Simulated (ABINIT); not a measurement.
## σyy against uniaxial strain in zinc-blende SiC (space group 216): C12 (ABINIT, PBE)

```xyz
2
Lattice="0.0000 2.1900 2.1900 2.1572 0.0000 2.1900 2.1572 2.1900 0.0000" Properties=species:S:1:pos:R:3 pbc="T T T"
Si     0.0000     0.0000     0.0000
C      3.2357     3.2850     3.2850
```

Method of the run: PBE, norm-conserving pseudopotentials (PseudoDojo nc-sr-05 PBE standard) (plane waves; ABINIT). Settings: pseudos = [Si.upf, C.upf]; ecut = 1442 eV; occopt = 3; tsmear = 0.01 eV; ngkpt = 14 14 14; nshiftk = 1; shiftk = 0 0 0; potentials = PseudoDojo nc-sr-05 PBE standard; nband = 9; kptopt = 1; nstep = 100; tolvrs = 1e-10. The cell above is the first row's. The rows stretch one cube axis (x) by the strain ε and hold the other two. Stress is positive in tension. In all rows fractional positions and the k mesh are held.

```
ε (%)  σyy (GPa)
-----  ---------
-1.5       -2.02
-1.0       -1.31
-0.5       -0.64
0.0         0.01
0.5         0.62
1.0         1.21
1.5         1.77
2.0            ?
```

### Question
Fit σyy against ε with a parabola, and predict the withheld value at ε = 2.0.

### Answer
Least squares gives σyy = 0.007 + 1.2621·ε - 0.0586·ε². Residuals (row less fit): -0.002, 0.004, -0.001, 0.003, -0.003, 0.000, 0.002; standard error 0.003 (degrees of freedom: 4). The slope at ε = 0, 1.2621 GPa per cent, gives C12 ≈ 100 × 1.2621 = 126 GPa, for the static lattice. At the withheld row, σyy = 0.007 + 1.2621 × 2.0 - 0.0586 × 2.0² = 2.297 GPa. The calculation gives 2.31 GPa, 0.013 GPa above the prediction (0.3 % of the range of σyy in the table). The row lies outside the fitted rows, so this is an extrapolation. From the scatter of the fitted rows alone, a prediction at this place has a standard error of 0.006 GPa, so the miss is 2.1 times that.

Carrying the step between the two nearest rows on in a straight line would have given 2.33, off by 0.02; series whose last step already gives the withheld value aren't shown. The reference cell has the volume at which an earlier scan in this program and functional put its minimum by a fit. This is the 3C polytype. The runs keep the symmetry of the cell, so they don't test it for distortions. The unstrained cell stands at a pressure of -0.01 GPa, and the constants belong to that pressure. By symmetry this strain leaves no force on the atoms; the largest in the rows is 0.000 eV/Å. Cutoffs and mesh are single choices, not tested for convergence of this quantity. Series with a scatter that would blur these digits, or in which a gap closes, are not shown. Strain series were run only where this level's volume lies within 10 % of a first guess from the measured size.
